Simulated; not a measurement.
Step 3 of the relaxation of H interstitial started on O in monoclinic HfO2, charge +1: positions (Å) and forces (eV/Å). These are PBE, PAW (plane waves to 420 eV) values and carry that method's errors. 2×2×2 shifted k-points, no spin polarisation. The relaxation began from host sites, with small random moves. Other starts of this defect can end lower.

```
97
Lattice="10.3230 0.0000 0.0034 0.0000 10.4240 0.0000 -1.8001 0.0000 10.5525" Properties=species:S:1:pos:R:3:forces:R:3 pbc="T T T"
Hf     1.2517     0.1972     1.0590    0.2267   -0.0943    0.0762
Hf     0.7379     2.2723     3.6017    0.4472    0.2881    0.3160
Hf     3.4912     2.8339     1.5277   -0.0172   -0.0777    0.1436
Hf     3.0520     5.0190     4.1583    0.1751    0.0390    0.1140
O     -0.4055     0.8681     4.4538   -0.2135   -0.2146    0.0598
O      0.0102     1.6810     1.7762    0.0476    0.0053    0.0724
O      1.2717     3.8053     5.2087   -0.1128   -0.2234   -0.0234
O      1.8978     3.9525     2.5362   -0.0010   -0.1251    0.0571
O      2.3774     1.2407     2.7351   -0.0318   -0.0173   -0.1493
O      2.8362     1.3378     0.1198   -0.0550    0.0557   -0.0664
O      4.2239     3.5065     3.4480    0.1199   -0.0930   -0.0435
O      4.6837     4.3225     0.8051    0.0178    0.0475   -0.0566
Hf     0.3459     0.2085     6.3832    0.0064    0.1910   -0.1525
Hf    -0.1169     2.3930     8.9968    0.0912   -0.0438    0.1735
Hf     2.6145     2.7725     6.8663   -0.1688    0.1724    0.0855
Hf     2.1275     4.9952     9.4523   -0.0364   -0.0493    0.0427
O     -1.3038     0.8797     9.7331    0.0521    0.0926   -0.0824
O     -0.8425     1.7396     7.0909   -0.0706   -0.0123   -0.0976
O      0.5487     3.8708    10.4296   -0.0540    0.0168   -0.0021
O      0.9938     3.9738     7.7694    0.0780    0.0283    0.1692
O      1.4692     1.2738     8.0394    0.1577   -0.0621    0.0581
O      1.9191     1.3588     5.4050    0.0755   -0.2206   -0.1934
O      3.3307     3.4839     8.7426    0.0267   -0.0227   -0.0963
O      3.7294     4.3116     6.0623   -0.2431   -0.0639   -0.1482
Hf     1.2448     5.4217     1.1080   -0.1468    0.0923   -0.0048
Hf     0.7908     7.5978     3.7328   -0.0594    0.0639    0.0137
Hf     3.4880     8.0390     1.5404    0.0198   -0.0678    0.1005
Hf     3.0370    10.1909     4.1715   -0.0604    0.1250    0.1797
O     -0.4250     6.1252     4.5092   -0.0147    0.0974    0.0192
O      0.0338     6.9113     1.8541    0.0567   -0.0509   -0.0578
O      1.4463     9.0808     5.1554    0.0040   -0.0658    0.0102
O      1.8989     9.1503     2.5114   -0.0346   -0.0318   -0.0123
O      2.3828     6.4838     2.7692    0.0390   -0.0423   -0.0167
O      2.8202     6.5497     0.1383    0.0171    0.0062   -0.0040
O      4.2342     8.7049     3.4453    0.0500   -0.0349   -0.0047
O      4.6882     9.5295     0.8043    0.0225   -0.0108    0.0499
Hf     0.2708     5.5562     6.4431    0.5745    0.3980    0.0925
Hf    -0.1241     7.6118     9.0522    0.0488    0.1380    0.0478
Hf     2.5849     8.0460     6.8232   -0.0128    0.1403   -0.0131
Hf     2.1440    10.1976     9.4725   -0.0639    0.2126   -0.2727
O     -1.3166     6.1091     9.7615   -0.0027   -0.0344   -0.0061
O     -0.9005     6.9800     7.1565    0.0806   -0.1503   -0.0684
O      0.5586     9.0817    10.4372   -0.1228    0.0100    0.0078
O      0.9916     9.1764     7.7951    0.0043   -0.1275    0.0738
O      1.4617     6.5152     8.0675   -0.1046   -0.0104   -0.0941
O      1.9207     6.5269     5.4047   -0.1021   -0.0456    0.1508
O      3.3309     8.7120     8.7167    0.0780   -0.0756   -0.0245
O      3.7808     9.5365     6.0778    0.0216   -0.0185    0.0161
Hf     6.4042     0.2230     1.1063   -0.0343   -0.0348    0.0411
Hf     5.9535     2.3769     3.7457   -0.0477    0.0905   -0.0672
Hf     8.6191     2.8332     1.5167   -0.1153    0.1800    0.2562
Hf     8.1874     5.0044     4.1573    0.1737   -0.2521    0.2256
O      4.7465     0.8999     4.4828   -0.0221   -0.0420    0.0230
O      5.2019     1.7151     1.8488    0.0123    0.0110   -0.0331
O      6.6270     3.8754     5.1616   -0.0052    0.0541   -0.0034
O      7.0675     3.9532     2.5248   -0.0573   -0.0555   -0.0913
O      7.5418     1.2678     2.7676   -0.0223   -0.0620   -0.0210
O      7.9873     1.3411     0.1272   -0.0061    0.0034   -0.0759
O      9.4218     3.4966     3.4390   -0.2624    0.0552   -0.1750
O      9.8370     4.3135     0.8102    0.1005    0.0421   -0.0928
Hf     5.5064     0.2186     6.3801    0.0089   -0.0446   -0.1416
Hf     5.0642     2.3785     9.0269    0.0171    0.0126    0.1326
Hf     7.7303     2.8327     6.8094    0.1227   -0.1195    0.1234
Hf     7.2917     4.9918     9.4567    0.0005    0.0559    0.0549
O      3.8527     0.8940     9.7623    0.0482    0.0068   -0.0008
O      4.3144     1.6973     7.1390   -0.0722    0.0716   -0.0163
O      5.7013     3.8732    10.4350    0.0131   -0.0371   -0.0463
O      6.1510     3.9407     7.7878   -0.1115    0.0615   -0.0159
O      6.6484     1.2684     8.0392    0.0314    0.0446   -0.0302
O      7.0892     1.3455     5.4031   -0.0317   -0.0534   -0.0055
O      8.4918     3.5057     8.7193   -0.0576   -0.0200   -0.0865
O      8.9997     4.3078     6.0910   -0.0917   -0.1438   -0.1800
Hf     6.4037     5.4360     1.0964   -0.0533    0.0455    0.1083
Hf     5.9564     7.5987     3.7388    0.0840   -0.0161   -0.1086
Hf     8.6485     8.0429     1.5362   -0.0061   -0.0687    0.0713
Hf     8.1769    10.1828     4.1792    0.1309    0.1446   -0.0727
O      4.7477     6.0886     4.4588   -0.1324   -0.0740   -0.0237
O      5.2033     6.9211     1.8479    0.0158    0.0120   -0.0288
O      6.5954     9.0859     5.1506   -0.0373   -0.0312    0.1126
O      7.0549     9.1484     2.5181   -0.0215    0.0202    0.0419
O      7.5456     6.4706     2.7721   -0.0565    0.1359   -0.1014
O      7.9896     6.5496     0.1292   -0.0107    0.0153   -0.0309
O      9.3970     8.7152     3.4377   -0.0104   -0.0343   -0.0173
O      9.8513     9.5207     0.7942    0.0032   -0.0229   -0.0279
Hf     5.4743     5.4274     6.3797    0.2501   -0.0029    0.0403
Hf     5.0527     7.5951     9.0238   -0.0275    0.0104    0.0141
Hf     7.7112     8.0613     6.8297   -0.2084    0.0652   -0.1114
Hf     7.2876    10.2084     9.4565   -0.0209   -0.0736    0.0024
O      3.8483     6.1058     9.7526   -0.0279   -0.0200   -0.0150
O      4.2971     6.9272     7.1101   -0.0275   -0.0496   -0.0215
O      5.7035     9.0807    10.4357    0.0140    0.0474    0.0032
O      6.1380     9.1660     7.7984    0.0432   -0.0415   -0.0110
O      6.6271     6.4720     8.0366   -0.0073    0.0225    0.0271
O      7.0776     6.5433     5.4065   -0.0796    0.0484    0.0397
O      8.4778     8.7186     8.7243   -0.0222    0.0269    0.0415
O      8.9281     9.5390     6.0813    0.0285   -0.0065    0.0435
H      0.4042     3.5300     5.6146   -0.2233   -0.1092   -0.1898
```

The cell's energy here lies 0.19 eV above the relaxed end, reached after 12 steps.
